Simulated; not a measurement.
Base system: SnSe₂ in the CdI2 type structure (space group P-3m1, No. 164; a = 3.826 Å, c = 6.231 Å; layered, stacked along the Cartesian z axis).

All numbers come from r2SCAN+rVV10/PAW, no spin-orbit coupling.

Base values:

Gap between the host's bands: 0.92 eV
Gap character: indirect, K–Γ (71 % along) → k = (0, 0.444, 0.300) in the run's primitive reciprocal basis

The change: hole doping at 5.0×10^21 cm⁻³ (0.395 per cell), with a uniform compensating background at fixed cell, the atoms relaxed, and a 300 K Fermi–Dirac width.

Task: What does the calculation give for the gap between the host's bands, Fermi level from band edge and gap character after the change?

Result: The gap between the host's bands is 0.94 eV, unchanged within what the k-mesh resolves (the undoped crystal gives 0.92 eV on this 18×18×10 mesh and 0.94 eV on a 10×10×6 one); the Fermi level relative to the doped band's edge (positive inside the band; to 0.05 eV) is +0.20 eV; the gap character goes from indirect, K–Γ (71 % along) → k = (0, 0.444, 0.300) in the run's primitive reciprocal basis to indirect, K–Γ (71 % along) → k = (0, 0.444, 0.400) in the run's primitive reciprocal basis. The conduction band edge is read at mesh points, and its move is a single mesh step, so it is no resolved shift; the gap stays indirect.

Carriers are added with a uniform compensating background; total energy and stress of such cells depend on the potential's zero and are not compared; many-body gap narrowing is missing at this level. Semilocal Kohn–Sham gaps tend to fall short of experiment. Whether these cells are dynamically stable was not tested.
